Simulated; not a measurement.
The starting structures come from a database of crystals and need not be the phases stable at ambient conditions.

## Evanescent states of La$_{3}$Cu$_{3}$Sb$_{4}$ (I-43d, not sure to be the ambient phase, 20 atoms a cell, 24.2 Å³ an atom) along the normal of (110)

Level of theory: r2SCAN (plane waves, PAW).

The gap is the functional's own, uncorrected, and κ follows it; spin-orbit coupling is left out.

Energies count from the valence-band top; κ is the least over a 4×4 mesh across the current.

```json
[
 {"E (eV)": "0.03", "κ (1/Å)": "0.071", "where": "Γ"},
 {"E (eV)": "0.07", "κ (1/Å)": "0.099", "where": "Γ"},
 {"E (eV)": "0.12", "κ (1/Å)": "[?]", "where": "Γ"},
 {"E (eV)": "0.17", "κ (1/Å)": "[?]", "where": "Γ"},
 {"E (eV)": "0.23", "κ (1/Å)": "[?]", "where": "Γ"},
 {"E (eV)": "0.28", "κ (1/Å)": "[?]", "where": "Γ"},
 {"E (eV)": "0.33", "κ (1/Å)": "[?]", "where": "Γ"},
 {"E (eV)": "0.38", "κ (1/Å)": "0.069", "where": "Γ"},
 {"E (eV)": "0.42", "κ (1/Å)": "0.047", "where": "Γ"}
]
```

Task: Complete the blanks.

Result: 
- 0.12, κ (1/Å): 0.111
- 0.17, κ (1/Å): 0.113
- 0.23, κ (1/Å): 0.106
- 0.28, κ (1/Å): 0.097
- 0.33, κ (1/Å): 0.085
